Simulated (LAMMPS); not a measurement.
MD from the crystal across the composition of CeO2 (fluorite) with a share x of Ce sites Yb and one O vacancy for every two Yb, which balances the charge; each row has its own temperature. Enthalpies count from separate ions, not from neutral atoms or the elements.

Level of theory: classical MD, Buckingham potential of Lewis and Catlow, J. Phys. C 18, 1149 (1985), first set, used with rigid ions (no shells), PPPM sums, short-range terms cut at 10 Å, modified for these runs by an r^-4 repulsive force inside the short-range force's maximum, run in LAMMPS.

```json
[
 {"x": "0.08", "volume": "14.196 ± 0.003 Å³/atom", "state": "superionic: O diffuses in a host lattice that stays in place", "enthalpy": "-33.349 ± 0.001 eV/atom", "self-diffusion coefficient of O (not corrected for cell size)": "(1.5 ± 0.2) × 10^-6 cm²/s", "T (K)": "1500"},
 {"x": "0.16", "volume": "14.465 ± 0.003 Å³/atom", "state": "superionic: O diffuses in a host lattice that stays in place", "enthalpy": "-32.748 ± 0.001 eV/atom", "self-diffusion coefficient of O (not corrected for cell size)": "(4.7 ± 0.1) × 10^-6 cm²/s", "T (K)": "2000"},
 {"x": "0.3", "volume": "14.557 ± 0.004 Å³/atom", "state": "superionic: O diffuses in a host lattice that stays in place", "enthalpy": "-31.8839 ± 0.0007 eV/atom", "self-diffusion coefficient of O (not corrected for cell size)": "(4.1 ± 0.2) × 10^-6 cm²/s", "T (K)": "2000"}
]
```

Caution: the potential ionic pair potential lewis1985a is fitted to static crystal properties with a polarisable anion, which is rigid here.

Caution: the random arrangement on this lattice is imposed, and need not be a phase that exists in equilibrium.

Caution: a run this short can hold a crystal over, or a liquid under, the potential's own melting point, which these runs don't give.

States go by the mean squared displacement: a species diffuses where it passes 1.5 Å², still rises and gives D over 1e-6 cm²/s; a crystal has left its structure where atoms lie 0.35 Å off their sites on average or a cubic box changes its shape by 3 %, or the axial ratios of another lie 8 % off the starting cell's, which the potential's own relaxation can also do.

Errors of D are the spread over four groups of atoms in one short run; a floor of about 5 %, a picked value, is safer.

Uncertainties are statistical and leave out the potential's own error.
